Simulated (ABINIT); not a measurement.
**Worked example: self-consistent single point of Sr (Fm-3m, 1 atom in the cell) in ABINIT**

Level of theory: PBE, norm-conserving pseudopotentials (PseudoDojo nc-sr-05 PBE standard) (plane waves; ABINIT 10.0.3).

The input file:

```
# Sr, PseudoDojo nc-sr-05 PBE standard
pp_dirpath "./"
pseudos "Sr.upf"
acell 7.9207708205 7.9207708205 7.9207708205
rprim
         0.0000000000    0.7071067812    0.7071067812
         0.7071067812    0.0000000000    0.7071067812
         0.7071067812    0.7071067812    0.0000000000
natom 1
ntypat 1
znucl 38
typat 1
xred    0.0000000000    0.0000000000    0.0000000000
ecut 68 Ry
occopt 3
tsmear 0.1 eV
nband 10
kptopt 1
ngkpt 8 8 8
nshiftk 1
shiftk 0 0 0
nstep 60
tolvrs 1.0e-12
prtwf 0
prtden 0
```

Output (repeated stretches shortened):

```
 Symmetries : space group Fm -3 m (#225); Bravais cF (face-center cubic)

 -outvars: echo values of preprocessed input variables --------
            acell      7.9207708205E+00  7.9207708205E+00  7.9207708205E+00 Bohr
             ecut      3.40000000E+01 Hartree
              ixc     -101130
         kptrlatt        8    0    0      0    8    0      0    0    8
          kptrlen      6.33661666E+01
            natom           1
            nband          10
            ngfft          45      45      45
             nkpt          29
            nstep          60
             nsym          48
           ntypat           1
           occopt           3
            rprim      0.0000000000E+00  7.0710678120E-01  7.0710678120E-01
                       7.0710678120E-01  0.0000000000E+00  7.0710678120E-01
                       7.0710678120E-01  7.0710678120E-01  0.0000000000E+00
          spgroup         225
           tolvrs      1.00000000E-12
           tsmear      3.67493254E-03 Hartree
            typat      1
            znucl       38.00000

== DATASET  1 ==================================================================

 Real(R)+Recip(G) space primitive vectors, cartesian coordinates (Bohr,Bohr^-1):
 R(1)=  0.0000000  5.6008308  5.6008308  G(1)= -0.0892725  0.0892725  0.0892725
 R(2)=  5.6008308  0.0000000  5.6008308  G(2)=  0.0892725 -0.0892725  0.0892725
 R(3)=  5.6008308  5.6008308  0.0000000  G(3)=  0.0892725  0.0892725 -0.0892725
 Unit cell volume ucvol=  3.5138834E+02 bohr^3
 Angles (23,13,12)=  6.00000000E+01  6.00000000E+01  6.00000000E+01 degrees

 getcut: wavevector=  0.0000  0.0000  0.0000  ngfft=  45  45  45
         ecut(hartree)=     34.000   => boxcut(ratio)=   2.11632

12 -101130 2 -1 1834                          pspcod,pspxc,lmax,lloc,mmax
     nproj     2     2     2

   1.28420471E+02                                ecore*ucvol(ha*bohr**3)

_setup2: Arith. and geom. avg. npw (full set) are    3325.424    3325.405

--- !BeginCycle
solver: {iscf: 7, nstep: 60, nline: 4, wfoptalg: 0, }
tolerances: {tolvrs: 1.00E-12, }
...

     iter   Etot(hartree)      deltaE(h)  residm     vres2
 ETOT  1  -34.227064045914    -3.423E+01 7.337E-02 1.179E+00
 ETOT  2  -34.234229040345    -7.165E-03 3.797E-03 5.261E-02
 ETOT  3  -34.234230399633    -1.359E-06 7.581E-03 1.350E-03
 ETOT  4  -34.234230450164    -5.053E-08 3.662E-04 1.071E-04
 ETOT  5  -34.234230453992    -3.828E-09 5.516E-04 1.116E-06
 ETOT  6  -34.234230454045    -5.265E-11 3.965E-04 1.419E-08
 ETOT  7  -34.234230454046    -1.172E-12 7.789E-04 1.698E-09
 ETOT  8  -34.234230454047    -7.176E-13 3.679E-04 3.019E-11
 ETOT  9  -34.234230454046     7.887E-13 5.279E-04 1.815E-13

 At SCF step    9       vres2   =  1.82E-13 < tolvrs=  1.00E-12 =>converged.

 Cartesian components of stress tensor (hartree/bohr^3)
  sigma(1 1)= -2.38427093E-05  sigma(3 2)=  0.00000000E+00
  sigma(2 2)= -2.38427093E-05  sigma(3 1)=  0.00000000E+00
  sigma(3 3)= -2.38427093E-05  sigma(2 1)=  0.00000000E+00

 ----iterations are completed or convergence reached----

 reduced coordinates (array xred) for    1 atoms
       0.000000000000      0.000000000000      0.000000000000
 cartesian forces (eV/Angstrom) at end:
    1     -0.00000000000000    -0.00000000000000    -0.00000000000000
 frms,max,avg= 0.0000000E+00 0.0000000E+00   0.000E+00  0.000E+00  0.000E+00 e/A
 length scales=  7.920770820500  7.920770820500  7.920770820500 bohr
              =  4.191491392673  4.191491392673  4.191491392673 angstroms
 Fermi (or HOMO) energy (hartree) =   0.16531   Average Vxc (hartree)=  -0.28136
 Eigenvalues (hartree) for nkpt=  29  k points:
 kpt#   1, nband= 10, wtk=  0.00195, kpt=  0.0000  0.0000  0.0000 (reduced coord)
  -1.17481   -0.50870   -0.50870   -0.50870    0.02936    0.25505    0.25505    0.25505
   0.31233    0.31233
      occupation numbers for kpt#   1
   2.00000    2.00000    2.00000    2.00000    2.00000    0.00000    0.00000    0.00000
   0.00000    0.00000
 prteigrs : prtvol=0 or 1, do not print more k-points.

--- !EnergyTerms
comment             : Components of total free energy in Hartree
kinetic             :  9.10608297027069E+00
hartree             :  6.73531823872839E+00
xc                  : -8.32211856913669E+00
Ewald energy        : -2.04650982639122E+01
psp_core            :  3.65465944500364E-01
local_psp           : -2.67001442091473E+01
non_local_psp       :  5.04763111536806E+00
internal            : -3.42328627733287E+01
'-kT*entropy'       : -1.36768071744980E-03
total_energy        : -3.42342304540461E+01
total_energy_eV     : -9.31560786036752E+02
band_energy         : -5.18119725439510E+00
...

-Cartesian components of stress tensor (GPa)         [Pressure=  7.0148E-01 GPa]
- sigma(1 1)= -7.01476607E-01  sigma(3 2)=  0.00000000E+00
- sigma(2 2)= -7.01476607E-01  sigma(3 1)=  0.00000000E+00
- sigma(3 3)= -7.01476607E-01  sigma(2 1)=  0.00000000E+00

 Calculation completed.
```

The run converged in 9 iterations.

The starting cell comes from a database of computed structures (which also holds hypothetical and non-ambient phases and stackings), without a prior relaxation at this level. Its lattice was rescaled by a random factor within 2.5 % of one.

Cost on one core of a shared machine: roughly 40 s.
